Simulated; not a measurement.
Consider Lu in the hcp (Mg type) structure (space group P6_3/mmc, No. 194; relaxed with 0.1 eV smearing).

```
CELL_PARAMETERS angstrom
      3.50616     0.00000     0.00000
     -1.75308     3.03643     0.00000
      0.00000     0.00000     5.48202
ATOMIC_POSITIONS crystal
  Lu 0.66667 0.33333 0.75000
  Lu 0.33333 0.66667 0.25000
```

Cartesian axes are those of the cell as printed.

Level of theory: PBE (PAW; 420 eV plane waves; no spin-orbit coupling).

Now apply this change: the cell is compressed by 2.50 % along x with no lateral relaxation; the atoms relax in the strained cell.

**Question.** What happens to the energy relative to the base?

**Answer.** The energy rises by 5.4 meV/atom.

**Question.** What does the calculation give for the stress after the change?

**Answer.** The stress (xx, yy, zz, yz, xz, xy; compression positive) comes out as (2.4, 0.7, 0.6, 0.0, 0.0, 0.0) GPa.

**Question.** What happens to the largest internal atomic displacement?

**Answer.** The largest internal atomic displacement comes out as 0.011 Å.

Whether these cells are dynamically stable was not tested.
